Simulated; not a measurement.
**Effect of pressure 4.2 GPa on AlAs**

Start from AlAs in the zinc blende structure (space group F-43m, No. 216; a = 5.6779 Å).

Perturbation: cell and atoms relaxed at a pressure of 4.2 GPa.

Computed with Kohn–Sham DFT with the r2SCAN functional, run with PAW and 500 eV plane waves, spin-orbit coupling left out. Γ-centred 10×10×10 mesh, Fermi–Dirac width 0.05 eV.

| quantity | base | changed | shift |
|---|---|---|---|
| volume per atom | 22.88 Å³ | 21.76 Å³ | -1.12 Å³ |
| shortest interatomic distance | 245.9 pm | 241.8 pm | -4.1 pm |
| enthalpy H = E + PV relative to the base's energy | – | +0.58 eV/atom | – |
| band gap | 1.82 eV | 1.74 eV | -0.08 eV |
| gap character | indirect, Γ → X | indirect, Γ → X | – |
| mean gap deformation potential ΔEg/Δln V | – | +1.6 eV | – |
| width of the top valence band | 2.85 eV | 3.01 eV | +0.168 eV |
| electron mass | 0.82 mₑ along k, 0.24 mₑ across (at X) | 0.77 mₑ along k, 0.23 mₑ across (at X) | – |
| hole mass (degenerate bands, along [100]) | 0.14, 0.48, 0.48 mₑ (at Γ) | 0.15, 0.46, 0.46 mₑ (at Γ) | – |
| valley order (the lowest conduction-band minima on the path, energy above the VBM, named in the base's zone) | X along ⟨100⟩ 1.82 eV; L along ⟨111⟩ 2.62 eV; Γ 2.63 eV | X along ⟨100⟩ 1.74 eV; L along ⟨111⟩ 2.83 eV; Γ 3.06 eV | – |

Final structure:

```yaml
crystal:
  lattice:
    - [0.00000, 2.79201, 2.79201]
    - [2.79201, 0.00000, 2.79201]
    - [2.79201, 2.79201, 0.00000]
  atoms:
    - { symbol: As, position: [0.25000, 0.25000, 0.25000] }
    - { symbol: Al, position: [0.00000, 0.00000, 0.00000] }
```

Load acts through the strain it causes; cell and atoms are relaxed under it. Effective masses come from finite differences of ±0.01 Å⁻¹. Along k means along the line from Γ to the band edge. Stability against distortions was not tested. Tetrahedral semiconductors of this kind turn to denser phases somewhere between about 1 and 50 GPa; those were not computed, so compressed cells here can lie past the real transition.
